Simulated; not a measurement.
Base system: BAs in the zinc blende structure (space group F-43m, No. 216).

```xyz
2
Lattice="0.0000 2.3839 2.3839 2.3839 0.0000 2.3839 2.3839 2.3839 0.0000" Properties=species:S:1:pos:R:3 pbc="T T T"
B      0.0000     0.0000     0.0000
As     1.1920     1.1920     1.1920
```

Cartesian axes are those of the cell as printed.

Level of theory: PBEsol/PAW, without spin-orbit coupling.

Strains are applied to the cell and any free atomic positions relax.

One change was made to it. Results:

The valence-band top at Γ (three highest levels, from the VBM) becomes 0.00, -0.05, -0.05 eV (base: 0.00, 0.00, 0.00 eV); the band gap drops by 0.08 eV to 1.00 eV.

Which change produced these results?
(A) uniaxial strain ε_zz = −1.50 %
(B) uniaxial strain ε_zz = −0.50 %
(C) uniaxial strain ε_zz = +3.00 %

B, uniaxial strain ε_zz = −0.50 %. For comparison, the band gap in the other runs: uniaxial strain ε_zz = −1.50 % gives 0.84 eV; uniaxial strain ε_zz = +3.00 % gives 0.89 eV.

No phonon test of stability was made.
